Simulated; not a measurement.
# CdTe: response to strain

The parent structure is CdTe in the zinc blende structure (space group F-43m, No. 216).

```
CdTe
1.0
    0.00000     3.24436     3.24436
    3.24436     0.00000     3.24436
    3.24436     3.24436     0.00000
Cd Te
1 1
Direct
  0.00000   0.00000   0.00000
  0.25000   0.25000   0.25000
```

Strains are applied to the cell and any free atomic positions relax.

All numbers come from PBEsol/PAW, no spin-orbit coupling.

Notes on the quantities. hole mass: degenerate bands, along [100]; energy relative to the base: free energy F.

```
change                                      hole mass  energy relative to the base  band gap
------------------------  ---------------------------  ---------------------------  --------
base                      0.056, 0.51, 0.51 mₑ (at Γ)                   0 meV/atom   0.65 eV
isotropic strain −2.50 %  0.069, 0.45, 0.45 mₑ (at Γ)                 +27 meV/atom   0.87 eV
isotropic strain −2.00 %  0.066, 0.46, 0.46 mₑ (at Γ)                 +17 meV/atom       ___
isotropic strain −1.00 %  0.061, 0.49, 0.49 mₑ (at Γ)                          ___   0.74 eV
isotropic strain −0.50 %  0.058, 0.50, 0.50 mₑ (at Γ)                +1.0 meV/atom   0.69 eV
isotropic strain +0.50 %  0.053, 0.52, 0.52 mₑ (at Γ)                +0.9 meV/atom   0.61 eV
isotropic strain +1.00 %  0.050, 0.54, 0.54 mₑ (at Γ)                          ___   0.56 eV
isotropic strain +1.50 %  0.047, 0.55, 0.55 mₑ (at Γ)                +8.4 meV/atom   0.52 eV
isotropic strain +2.00 %  0.044, 0.57, 0.57 mₑ (at Γ)                          ___   0.48 eV
isotropic strain +2.50 %  0.041, 0.58, 0.58 mₑ (at Γ)                 +22 meV/atom   0.44 eV
```

Problem. Fill in the withheld entries from the trend.

Solution. 
- isotropic strain −2.00 %, band gap: 0.83 eV
- isotropic strain −1.00 %, energy relative to the base: +4.2 meV/atom
- isotropic strain +1.00 %, energy relative to the base: +3.8 meV/atom
- isotropic strain +2.00 %, energy relative to the base: +15 meV/atom

With Te present, leaving out spin-orbit coupling can change the band edges. Masses are band curvatures over ±0.01 Å⁻¹ around the edge. No phonon test of stability was made.
